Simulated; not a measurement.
# Fe under a change: 2 layers

Start from Fe in the hcp (Mg type) structure (space group P6_3/mmc, No. 194; a = 2.429 Å, c = 3.842 Å; non-magnetic; a cell from a computed database, its experimental status unchecked). Axes: x lies along a and z along c of the hexagonal cell.

Perturbation: a free-standing slab of 2 layers (2 atoms, 1 a layer) is cut normal to the z axis, with 15 Å of vacuum and the in-plane cell held at bulk.

The values are results of plane-wave PAW DFT at the PBEsol level (unnamed code 420 eV), no spin-orbit coupling, not measurements. Settings: 22×22×1 k-points, 0.05 eV Fermi–Dirac smearing, for the changed cell.

The layer's space group (with vacuum) comes out as P-3m1 (No. 164) and the shortest interatomic distance shrinks by 0.199 bohr, from 4.494 bohr to 4.295 bohr. The band gap is still zero and the excess energy per area of both faces (slab less bulk energy over the cell's area: twice a surface energy) comes out as 6.4 J/m² (uncertain by up to 0.06 J/m²). The thickness between the outermost nuclei amounts to 1.79 Å.

Final structure:

```xyz
2
Lattice="2.4289 0.0000 0.0000 1.2144 2.1035 0.0000 0.0000 0.0000 16.9208" Properties=species:S:1:pos:R:3 pbc="T T T"
Fe     1.2144     0.7012     7.5661
Fe     2.4289     1.4023     9.3547
```

Slab and bulk use different k-meshes, which limits the precision of the excess energy. Stability against distortions was not tested. Seeded moments were not kept for the base. The final runs are not spin-polarised. Fe has a high density of states at the Fermi level and may be magnetic at this level. This is not the structure that Fe has at room temperature and ambient pressure.
